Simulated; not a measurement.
## A computed series for MoSi2: response to strain

The parent structure is MoSi₂ (space group I4/mmm, No. 139; a = 3.2168 Å, c = 7.8746 Å; relaxed with 0.1 eV smearing).

Strains are applied to the cell and any free atomic positions relax.

Computed with PBE (PAW, no SOC).

Candidates:
(a) isotropic strain −1.00 %
(b) isotropic strain +2.50 %
(c) isotropic strain +2.00 %

Notes on the quantities. energy relative to the base: free energy F.

Order them by energy relative to the base, lowest first.

(a) isotropic strain −1.00 % (+8.1 meV/atom), (c) isotropic strain +2.00 % (+29 meV/atom), (b) isotropic strain +2.50 % (+45 meV/atom)

Whether these cells are dynamically stable was not tested. The final runs are not spin-polarised.
